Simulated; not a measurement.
A constructed model of the (111) surface of silicon, (√3x√3)R30° Au adatom at H3 (bottom of the slab: 3 F on 3 bottom sites)

The numbers are results of PBE (plane waves to 420 eV, PAW), not measurements.

Slab: 28 atoms, 13.2 Å thick at the start with caps and adatoms (thin: gaps and levels are the slab's own); k 5x5x1, smearing 0.025 eV, dipole-corrected; 6 atoms held, the rest relaxed; start symmetry kept, larger cells not searched; no spin (no spin-polarised run to compare, though such a face may carry moments), no spin-orbit, no U. The slab shows no gap over 0.04 eV on its mesh. In PBE it is, or lies within 0.01 eV a 1x1 cell of, the lowest of the 2 structures of its composition computed so far; subsurface sites and larger cells were not tried.

```yaml
work_function_of_the_top_face: 4.88 eV
energy_released_by_relaxation: 0.30 eV
cost: roughly 6 core-minutes
```
